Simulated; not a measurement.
# Several settings converged on Al (P6_3/mmc, 2 atoms in the cell)

```
CELL_PARAMETERS angstrom
      2.82090     0.00000     0.00000
     -1.41045     2.44297     0.00000
      0.00000     0.00000     4.88145
ATOMIC_POSITIONS crystal
  Al 0.66667 0.33333 0.75000
  Al 0.33333 0.66667 0.25000
```

Base method: LDA (PW92), default PAW files made with PBE (plane waves).

Base settings: basis.ecutwfc = 30.9 Ry; kpoints.mp_grid.grid = 13 13 7; hamiltonian.xc = lda; hamiltonian.pseudopotentials = {kind: paw} (the program's default PAW files); scf.occupations.method = gaussian; scf.occupations.width = 0.0073 Ry.

**Zone-centre phonons against the cutoff**

In this ladder: phonons.method = dfpt.

The mesh stays at the base's, so the ladder's end is converged at best in this setting alone.

Frequencies are those of the unrelaxed cell, without the LO-TO term of polar crystals.

Only quantities that move along the ladder and can be compared are tabulated.

```tsv
basis.ecutwfc	highest zone-centre frequency (cm⁻¹)
15.4 Ry	233.8
18.4 Ry	276.3
21.7 Ry	272.3
26.1 Ry	259.0
30.9 Ry	261.6
37.1 Ry	261.5
46.3 Ry	261.6
```

Coarsest basis.ecutwfc that holds the highest zone-centre frequency within 5 cm⁻¹ of the last step, with all finer ones: 26.1 Ry; the step before is off by 11 cm⁻¹.

**The force threshold of a relaxation**

On Al (P-3m1, 2 atoms in the cell): one atom moved by 0.15 angstrom.

In this ladder: relax = atoms.

The mesh stays at the base's, so the ladder's end is converged at best in this setting alone.

Only quantities that move along the ladder and can be compared are tabulated.

| relax.f_tol | free energy less the last step's (meV/atom) | largest force left (eV/Å) | relaxation steps |
|---|---|---|---|
| 0.2 eV/Å | 0.36 | 0.0697 | 2 |
| 0.1 eV/Å | 0.36 | 0.0697 | 3 |
| 0.05 eV/Å | 0.00 | 0.0015 | 3 |
| 0.03 eV/Å | 0.00 | 0.0013 | 3 |
| 0.02 eV/Å | 0.00 | 0.0012 | 3 |
| 0.01 eV/Å | 0.00 | 0.0010 | 4 |
| 0.005 eV/Å | 0.00 | 0.0010 | 4 |
| 0.002 eV/Å | 0.00 | 0.0009 | 4 |
| 0.001 eV/Å | 0.00 | 0.0009 | 4 |

Coarsest relax.f_tol that holds the largest force left within 0.02 eV/Å of the last step, with all finer ones: 0.05 eV/Å; the step before is off by 0.069 eV/Å.

Coarsest relax.f_tol that holds the free energy within 0.2 meV/atom of the last step, with all finer ones: 0.05 eV/Å; the step before is off by 0.36 meV/atom.

Two neighbours can agree and both be off: 0.2 eV/Å and 0.1 eV/Å differ by 0.00 meV/atom in the free energy, yet lie about 0.36 meV/atom from the last step.

**The q mesh of the phonons**

In this ladder: kpoints.mp_grid.grid = 12 12 12; phonons.method = dfpt.

Only quantities that move along the ladder and can be compared are tabulated.

Thermal sums run over frequencies interpolated from this q mesh.

```tsv
phonons.qmesh	zero-point energy (meV/atom)	vibrational free energy at 300 K (meV/atom)
1 1 1	19.96	-57.57
2 2 2	33.47	-14.13
3 3 3	33.81	-13.76
4 4 4	33.89	-13.50
6 6 6	33.85	-13.53
```

Coarsest phonons.qmesh that holds the zero-point energy within 1 meV/atom of the last step, with all finer ones: 2 2 2; the step before is off by 14 meV/atom.

Coarsest phonons.qmesh that holds the vibrational free energy at 300 K within 2 meV/atom of the last step, with all finer ones: 2 2 2; the step before is off by 44 meV/atom.

On the base run: the starting cell comes from a database of computed structures (which also holds hypothetical and non-ambient phases and stackings), without a prior relaxation at this level. Its lattice was rescaled by up to half a per cent. In the base run, with a pressure of about -4 GPa the cell is away from its equilibrium volume at this level.

Keys are those of the program.
